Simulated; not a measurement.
For antifluorite Na2Te, PBEsol+SOC (PAW) gives:

| Item | Value |
|---|---|
| equilibrium lattice constant a | 7.249 Å |
| bulk modulus | 20.1 GPa |
| band gap | 1.78 eV |

Task: What does r²SCAN (PAW) give for the same quantities?

Result: 
- lattice constant a: 7.279 Å (grows by 0.4 %)
- bulk modulus: 20.7 GPa (rises by 3.0 %)
- band gap: 2.67 eV (goes up by 0.89 eV)

Changes are worked out from the printed values.

Unless a cell is named, each level is at its own relaxed cell (PBEsol+SOC 31.74, r²SCAN 32.13 Å³/atom).

Spin–orbit coupling is included only where a level's name says +SOC; with heavier elements it mostly lowers gaps and can invert bands. Density-functional gaps are differences of (generalised) Kohn–Sham levels.

The program's density-functional and Hartree–Fock values are scalar-relativistic unless marked +SOC, with PAW data made under PBE.

The program is a first-principles code.
